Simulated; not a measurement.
**PbF2: response to strain**

The parent structure is PbF₂ in the fluorite structure (space group Fm-3m, No. 225; a = 5.899 Å). Axes: x, y, z lie along the cube axes.

Strains are applied to the cell and any free atomic positions relax; under biaxial strain the out-of-plane vector relaxes too.

Computed with plane-wave PAW DFT at the PBEsol level (unnamed code 420 eV), no SOC.

| variant | band gap | volume per atom |
|---|---|---|
| base | 4.31 eV | 17.10 Å³ |
| biaxial strain −2.08 %, plane normal [111], relaxed out of plane | 4.29 eV | 16.81 Å³ |
| biaxial strain −1.67 %, plane normal [111], relaxed out of plane | 4.30 eV | 16.86 Å³ |
| biaxial strain −1.25 %, plane normal [111], relaxed out of plane | 4.30 eV | 16.92 Å³ |
| biaxial strain −0.83 %, plane normal [111], relaxed out of plane | 4.30 eV | 16.98 Å³ |
| biaxial strain −0.42 %, plane normal [111], relaxed out of plane | 4.30 eV | 17.04 Å³ |
| biaxial strain +0.83 %, plane normal [111], relaxed out of plane | 4.31 eV | 17.22 Å³ |
| biaxial strain +1.25 %, plane normal [111], relaxed out of plane | 4.31 eV | 17.28 Å³ |
| biaxial strain +2.08 %, plane normal [111], relaxed out of plane | 4.30 eV | 17.40 Å³ |
| biaxial strain +2.50 %, plane normal [111], relaxed out of plane | 4.30 eV | 17.47 Å³ |

Spin-orbit coupling, missing from the scalar runs, can matter with Pb. No phonon test of stability was made.
